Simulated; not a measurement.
Start of a relaxation of bismuthene on bismuthene on bismuthene on bismuthene (facing atoms over hollows or bridges; bismuthene a predicted or substrate-bound sheet, here free):

```yaml
crystal:
  lattice:
    - [4.27875, 0.00000, 0.00000]
    - [-2.13938, 3.70551, 0.00000]
    - [0.00000, 0.00000, 35.01000]
  atoms:
    - { symbol: Bi, position: [0.33333, 0.66667, 0.25707] }
    - { symbol: Bi, position: [0.66667, 0.33333, 0.30677] }
    - { symbol: Bi, position: [0.33333, 0.66667, 0.40246] }
    - { symbol: Bi, position: [0.00000, 0.00000, 0.45216] }
    - { symbol: Bi, position: [0.33333, 0.66667, 0.54784] }
    - { symbol: Bi, position: [0.66667, 0.33333, 0.59754] }
    - { symbol: Bi, position: [0.33333, 0.66667, 0.69323] }
    - { symbol: Bi, position: [0.00000, 0.00000, 0.74293] }
```

Calculation: PBE+D3(BJ) (plane waves to 420 eV, PAW). No spin–orbit coupling. Its k-point mesh 9×9×1, Fermi–Dirac width 0.01 eV. A dipole correction is on.

Held fixed: the whole cell; free forces relaxed under 0.012 eV/Å.

Task: What does it relax into, and how much energy is released?

Result: The energy falls by 0.342 eV, and the end has space group P3m1, which the start had and the run cannot lower; the largest move of an atom within the cell is 0.978 Å (Bi7).

```yaml
crystal:
  lattice:
    - [4.27875, 0.00000, 0.00000]
    - [-2.13938, 3.70551, 0.00000]
    - [0.00000, 0.00000, 35.01000]
  atoms:
    - { symbol: Bi, position: [0.33333, 0.66667, 0.28433] }
    - { symbol: Bi, position: [0.66667, 0.33333, 0.33458] }
    - { symbol: Bi, position: [0.33333, 0.66667, 0.41151] }
    - { symbol: Bi, position: [0.00000, 0.00000, 0.46192] }
    - { symbol: Bi, position: [0.33333, 0.66667, 0.53820] }
    - { symbol: Bi, position: [0.66667, 0.33333, 0.58865] }
    - { symbol: Bi, position: [0.33333, 0.66667, 0.66530] }
    - { symbol: Bi, position: [0.00000, 0.00000, 0.71552] }
```
